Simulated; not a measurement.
The reference is SiC (space group P6_3mc, No. 186).

```yaml
crystal:
  lattice:
    - [3.07812, 0.00000, 0.00000]
    - [-1.53906, 2.66573, 0.00000]
    - [0.00000, 0.00000, 10.07618]
  atoms:
    - { symbol: Si, position: [0.00000, 0.00000, 0.00032] }
    - { symbol: Si, position: [0.00000, 0.00000, 0.50032] }
    - { symbol: Si, position: [0.66667, 0.33333, 0.75025] }
    - { symbol: Si, position: [0.33333, 0.66667, 0.25025] }
    - { symbol: C, position: [0.00000, 0.00000, 0.81285] }
    - { symbol: C, position: [0.00000, 0.00000, 0.31285] }
    - { symbol: C, position: [0.66667, 0.33333, 0.56221] }
    - { symbol: C, position: [0.33333, 0.66667, 0.06221] }
```

Levels (PAW, earlier PAW set): PBEsol (420 eV, spin-orbit coupling left out); PBEsol+SOC (420 eV, with spin-orbit coupling).

The geometry is relaxed with PBEsol.

- PBEsol lowest conduction level above the VBM at special points = M 2.12 eV; L 2.53 eV; H 3.12 eV; K 3.86 eV
- PBEsol valence-band top at Γ = 0.00, 0.00, -0.05 eV
- PBEsol pressure = 0.0 kbar
- PBEsol gap character = indirect, Γ → M

Task: What does PBEsol+SOC give at this geometry for the lowest conduction level above the VBM at special points, valence-band top at Γ, pressure and gap character?

Result: The lowest conduction level above the VBM at special points goes from M 2.12 eV; L 2.53 eV; H 3.12 eV; K 3.86 eV to M 2.11 eV; L 2.53 eV; H 3.11 eV; K 3.85 eV; the valence-band top at Γ (three highest Kramers pairs, from the VBM) goes from 0.00, 0.00, -0.05 eV to 0.00, -0.01, -0.06 eV; the pressure stays essentially unchanged (0.0 kbar against -0.1 kbar); the gap character is still indirect, Γ → M.

Single points use the geometry relaxed with PBEsol. The spin-orbit shifts are approximate. No phonon test of stability was made.
